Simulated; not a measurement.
Functionals compared on the (10-10) surface of hexagonal (lonsdaleite) Si in its 1x1 cell, outermost plane spacing 1.11 Å in the ideal cut, in the program (plane waves, PAW). The structure was relaxed with PBE; the other rows are single points on it, each with its references at the same level. Cutoff 420 eV (500 eV for r2SCAN).

Model: 16-atom slab, 11.1 Å thick at the start, 7x4x1 mesh, Fermi-Dirac 0.025 eV, dipole correction, all atoms relaxed; held to the start's symmetry, so lower structures may exist; no spin (no spin-polarised run to compare, though such a face may carry moments), no spin-orbit, no U. The slab shows no gap on its mesh. These notes are the PBE run's.

A dash marks a value that is undefined for that row or was read on another mesh.

```
functional  surface energy (J/m²)  work function of the top face (eV)  rough cost of the single point
----------  ---------------------  ----------------------------------  ------------------------------
PBE                          1.22                                4.79                               –
LDA                          1.32                                4.99    very roughly 30 core-seconds
PBEsol                       1.29                                4.84    very roughly 30 core-seconds
RPBE                            ?                                   ?         roughly 40 core-seconds
r2SCAN                       1.34                                   –  around 70 core-seconds (rough)
```

**Question.** Some entries are withheld; supply them.

**Answer.** 
- RPBE, surface energy (J/m²): 1.15
- RPBE, work function of the top face (eV): 4.71

The program is a code for electronic structure.
